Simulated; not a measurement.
# Sr: response to strain

Consider Sr in the fcc (Cu type) structure (space group Fm-3m, No. 225; a = 5.9225 Å).

Strains are applied to the cell and any free atomic positions relax.

All numbers come from PBEsol (plane waves to 420 eV, PAW, without spin-orbit coupling).

Notes on the quantities. energy relative to the base: free energy F.

```json
[
 {"variant": "base", "energy relative to the base": "0 meV/atom", "volume per atom": "51.93 Å³", "pressure": "0.0 GPa"},
 {"variant": "isotropic strain −3.00 %", "energy relative to the base": "+17 meV/atom", "volume per atom": "47.40 Å³", "pressure": "1.3 GPa"},
 {"variant": "isotropic strain −2.50 %", "energy relative to the base": "+12 meV/atom", "volume per atom": "48.14 Å³", "pressure": "1.1 GPa"},
 {"variant": "isotropic strain −2.00 %", "energy relative to the base": "___", "volume per atom": "48.88 Å³", "pressure": "___"},
 {"variant": "isotropic strain −1.00 %", "energy relative to the base": "+1.8 meV/atom", "volume per atom": "50.39 Å³", "pressure": "0.4 GPa"},
 {"variant": "isotropic strain −0.50 %", "energy relative to the base": "+0.5 meV/atom", "volume per atom": "51.16 Å³", "pressure": "0.2 GPa"},
 {"variant": "isotropic strain +0.50 %", "energy relative to the base": "+0.4 meV/atom", "volume per atom": "52.72 Å³", "pressure": "-0.2 GPa"},
 {"variant": "isotropic strain +1.50 %", "energy relative to the base": "+3.9 meV/atom", "volume per atom": "54.31 Å³", "pressure": "-0.5 GPa"},
 {"variant": "isotropic strain +2.00 %", "energy relative to the base": "+6.8 meV/atom", "volume per atom": "55.11 Å³", "pressure": "-0.7 GPa"},
 {"variant": "isotropic strain +3.00 %", "energy relative to the base": "+15 meV/atom", "volume per atom": "56.75 Å³", "pressure": "-0.9 GPa"}
]
```

Question: Fill in the withheld entries from the trend.

Answer: 
- isotropic strain −2.00 %, energy relative to the base: +7.6 meV/atom
- isotropic strain −2.00 %, pressure: 0.8 GPa

Stability against distortions was not tested.

The program is a code for electronic structure.
